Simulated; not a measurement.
For PbF4 (I4/mmm, No. 139), LDA (PAW) gives:

```
Item                                     Value
------------------------------  --------------
equilibrium lattice constant a         4.248 Å
lattice parameter c                    7.605 Å
enthalpy of formation           -2.003 eV/atom
```

Task: What does r²SCAN-D4 (plane waves, PAW) give for the same quantities?

Result: 
- lattice constant a: 4.286 Å (rises by 0.9 %)
- lattice parameter c: 7.853 Å (goes up by 3.3 %)
- formation enthalpy: -2.061 eV/atom (moves by -0.058 eV/atom)

For comparison: formation enthalpy -1.952 eV/atom (measured, 298 K, copied from a table, unchecked, not corrected to a static lattice; as tabulated in the CRC Handbook). A second code gives formation enthalpies about 0.08 eV per F atom lower (more negative) than the program does here, so small differences from the measured value say little about either functional.

Changes are worked out from the printed values.

Unless a cell is named, each level is at its own relaxed cell (LDA 13.72, r²SCAN-D4 14.43 Å³/atom).

Levels without +SOC leave out spin–orbit coupling, which shifts energies and cells of such heavy elements.

The program's density-functional and Hartree–Fock values are scalar-relativistic unless marked +SOC, with PAW data made under PBE.
